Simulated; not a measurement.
# Response to strain in TiO2

Take TiO2 in the anatase structure (space group I4_1/amd, No. 141; a = 3.798 Å, c = 9.704 Å) as the base. Axes: x, y, z lie along a, b, c of the conventional cell.

Strains are applied to the cell and any free atomic positions relax; under biaxial strain the out-of-plane vector relaxes too.

All numbers come from PBE (plane waves to 420 eV, PAW, spin-orbit coupling left out), earlier PAW set.

Candidates:
(a) tensor shear ε_xz = +3.65 %
(b) isotropic strain +0.20 %
(c) biaxial strain −3.66 %, plane normal [001], relaxed out of plane
(d) uniaxial strain ε_zz = +5.33 %
(e) biaxial strain −4.24 %, plane normal [001], relaxed out of plane

Before the change:

Band gap: 2.13 eV

Task: Order them by band gap, highest first.

Result: (e) biaxial strain −4.24 %, plane normal [001], relaxed out of plane (2.52 eV), (c) biaxial strain −3.66 %, plane normal [001], relaxed out of plane (2.48 eV), (d) uniaxial strain ε_zz = +5.33 % (2.22 eV), (a) tensor shear ε_xz = +3.65 % (2.15 eV), (b) isotropic strain +0.20 % (2.12 eV)

No phonon test of stability was made. The final runs are not spin-polarised.

The program is an electronic-structure code.
